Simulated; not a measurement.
Start of a relaxation of rock-salt TiN (1 1 0) on zinc-blende BN (1 1 0) (film strained to the substrate, started from cuts of the bulks and a machine-learned relaxation; slabs B36N36 and N12Ti12, which can lie off the formulas), prepared with a machine-learned potential:

```xyz
96
Lattice="6.2784 0.0000 -0.0087 0.0000 4.4395 0.0088 -0.2102 -0.9358 25.9190" Properties=species:S:1:pos:R:3 pbc="T T T"
B      0.5399     4.0175     2.4077
B      2.6375     2.5479     2.4229
B      4.7240     1.0606     2.4343
B      0.6437     1.9091     1.3372
B      2.7384     0.4580     1.3470
B      4.8136     3.4114     1.3532
B      4.7087     1.0599     5.0015
B      0.5260     4.0202     4.9966
B      2.6181     2.5398     5.0019
B      4.7190     3.2909     3.7416
B      0.5397     1.8032     3.7330
B      2.6260     0.3300     3.7320
B      2.6180     2.5412     7.5606
B      4.7100     1.0618     7.5538
B      0.5254     4.0220     7.5600
B      2.6172     0.3235     6.2790
B      4.7103     3.2838     6.2822
B      0.5258     1.8037     6.2801
B      0.5319    -0.4269    10.1083
B      2.6248     2.5315    10.1199
B      4.7166     1.0528    10.1066
B      0.5272     1.7983     8.8376
B      2.6207     0.3178     8.8374
B      4.7127     3.2777     8.8354
B      4.7293     1.0486    12.6487
B      0.5473    -0.4371    12.6497
B      2.6426     2.5186    12.6748
B      4.7189     3.2614    11.3888
B      0.5344     1.7812    11.3959
B      2.6293     0.3025    11.4003
B      2.7477     2.6074    15.1058
B      4.8345     1.1670    15.0310
B      0.6398    -0.3287    15.0224
B      2.6502     0.2981    13.9817
B      4.7341     3.2547    13.9637
B      0.5494     1.7674    13.9698
N      2.0946     1.7754     1.1574
N      4.1808     0.2768     1.2036
N     -0.0103     3.2125     1.0715
N      0.0117     1.0438     2.4198
N      2.0935     4.0118     2.4261
N      4.2036     2.5301     2.4363
N      0.0105     3.2821     3.7045
N      2.1065     1.8087     3.7226
N      4.1951     0.3272     3.7346
N      4.1904     2.5449     5.0058
N      0.0059     1.0633     4.9990
N      2.0951     4.0237     5.0058
N      4.1857     0.3227     6.2809
N      0.0022     3.2834     6.2783
N      2.0943     1.8026     6.2826
N      2.0939     4.0207     7.5654
N      4.1869     2.5409     7.5579
N      0.0015     1.0621     7.5572
N      2.0966     1.7972     8.8404
N      4.1888     0.3171     8.8313
N      0.0041     3.2781     8.8379
N      0.0080     1.0523    10.1132
N      2.1016    -0.4282    10.1181
N      4.1927     2.5313    10.1089
N      0.0153     3.2660    11.3929
N      2.1072     1.7846    11.4036
N      4.1985     0.3067    11.3848
N      4.2081     2.5237    12.6578
N      0.0220     1.0400    12.6716
N      2.1157    -0.4399    12.6930
N      4.2010     0.2844    13.9569
N      0.0268     3.2321    13.9628
N      2.1094     1.7577    13.9920
N      2.0913    -0.5039    15.3022
N      4.1965     2.4794    15.1945
N      0.0008     0.9604    15.2387
N      2.4113     1.8867    17.5821
N      5.5595     1.9749    17.7554
N      0.8651    -0.2415    18.8894
N      3.9771    -0.2427    18.8729
N      5.5598     1.9558    20.4516
N      2.4155     1.9653    20.4348
N      3.9845    -0.2696    21.7681
N      0.8530    -0.2590    21.7925
N      2.3824     1.9566    23.3632
N      5.5572     1.9590    23.3441
N      0.8231    -0.3564    24.6129
N      3.9770    -0.2602    24.4762
Ti     0.8661     1.9835    18.9210
Ti     3.9682     1.9836    18.8954
Ti     2.4014    -0.1516    17.6053
Ti     5.5664    -0.1582    17.6998
Ti     3.9886     1.9520    21.7986
Ti     0.8525     1.9549    21.8404
Ti     5.5660    -0.2621    20.4124
Ti     2.4186    -0.2601    20.4063
Ti     0.7756     2.0875    24.6798
Ti     3.9600     1.9936    24.5029
Ti     2.3897    -0.2548    23.3189
Ti     5.5521    -0.2530    23.3048
```

Computed with PBE (plane waves to 420 eV, PAW). No spin–orbit coupling; the runs are not spin-polarised. Its k-point mesh 4×6×1, Fermi–Dirac width 0.05 eV.

Held fixed: cell quantities a, b, gamma; free forces relaxed under 0.04 eV/Å.

### Question
What does it relax into, and how much energy is released?

### Answer
The energy falls by 3.166 eV, and the end has space group P1.

```xyz
96
Lattice="6.2778 0.0004 0.0859 0.0003 4.4393 -0.0438 0.1792 -1.2411 25.1573" Properties=species:S:1:pos:R:3 pbc="T T T"
B      0.7855     3.6845     2.1317
B      2.8674     2.1850     2.1812
B      4.9942     0.6903     2.2014
B      0.9117     1.5251     0.7438
B      2.9260     0.0704     1.0971
B      5.0805     3.0068     1.1821
B      4.9350     0.7185     4.7921
B      0.7475     3.6824     4.7072
B      2.8337     2.2006     4.7611
B      4.9602     2.9271     3.5210
B      0.7657     1.4532     3.4184
B      2.8531    -0.0214     3.5089
B      2.8033     2.2262     7.3215
B      4.8975     0.7462     7.3578
B      0.7122     3.7057     7.2721
B      2.8215    -0.0049     6.0612
B      4.9153     2.9530     6.0591
B      0.7291     1.4741     6.0074
B      0.6781    -0.7090     9.8766
B      2.7692     2.2519     9.8877
B      4.8622     0.7727     9.9189
B      0.6949     1.4984     8.5764
B      2.7869     0.0192     8.6225
B      4.8789     2.9784     8.6170
B      4.8248     0.8063    12.4706
B      0.6538    -0.6851    12.4163
B      2.7359     2.2819    12.4759
B      4.8398     3.0032    11.1755
B      0.6629     1.5210    11.1442
B      2.7529     0.0460    11.1871
B      2.8090     2.4063    15.1511
B      4.8338     0.9461    14.8780
B      0.7097    -0.5596    14.7577
B      2.7207     0.0988    13.7621
B      4.8035     3.0378    13.7545
B      0.6516     1.5440    13.7364
N      2.3794     1.4278     1.0019
N      4.4011    -0.1692     0.9480
N      0.2582     2.9252     0.8694
N      0.2508     0.6959     2.1027
N      2.3320     3.6523     2.1738
N      4.4495     2.1415     2.2090
N      0.2412     2.9337     3.4270
N      2.3337     1.4539     3.4922
N      4.4279    -0.0384     3.5071
N      4.4081     2.1973     4.7782
N      0.2222     0.7215     4.7171
N      2.3161     3.6818     4.7382
N      4.3918    -0.0070     6.0763
N      0.2062     2.9539     5.9905
N      2.2977     1.4742     6.0426
N      2.2815     3.7061     7.2978
N      4.3737     2.2258     7.3373
N      0.1884     0.7460     7.2919
N      2.2632     1.4988     8.6041
N      4.3567     0.0191     8.6390
N      0.1714     2.9780     8.5536
N      0.1544     0.7703     9.8590
N      2.2464    -0.7076     9.9040
N      4.3386     2.2517     9.8951
N      0.1363     2.9997    11.1144
N      2.2275     1.5247    11.1776
N      4.3219     0.0452    11.1984
N      4.3053     2.2814    12.4443
N      0.1210     0.7895    12.4294
N      2.2119    -0.6775    12.4673
N      4.2680     0.0657    13.7623
N      0.1077     2.9947    13.6848
N      2.1853     1.5503    13.7922
N      2.1590    -0.6361    15.0237
N      4.2833     2.3040    14.9355
N      0.0241     0.7100    14.9877
N      2.5765     2.0878    16.7458
N      5.8164     2.4716    17.1350
N      1.0750     0.1073    18.2874
N      4.1828     0.0896    18.3196
N      5.7513     2.3396    19.8618
N      2.6185     2.3197    19.7785
N      4.1538     0.1396    21.2688
N      1.0338     0.1129    21.2750
N      2.5494     2.3504    22.7641
N      5.7234     2.3702    22.8105
N      0.8981    -0.0688    24.3136
N      4.1504     0.3188    23.9981
Ti     1.0488     2.2944    18.2427
Ti     4.2464     2.3051    18.3057
Ti     2.6259     0.1157    16.9628
Ti     5.7818     0.0309    17.0611
Ti     4.1546     2.3437    21.2649
Ti     1.0217     2.3436    21.2395
Ti     5.7594     0.1110    19.8801
Ti     2.5957     0.1128    19.8018
Ti     0.9614     2.4018    24.0880
Ti     4.1090     2.3066    24.0794
Ti     2.6142     0.1265    22.7657
Ti     5.6999     0.1220    22.8634
```
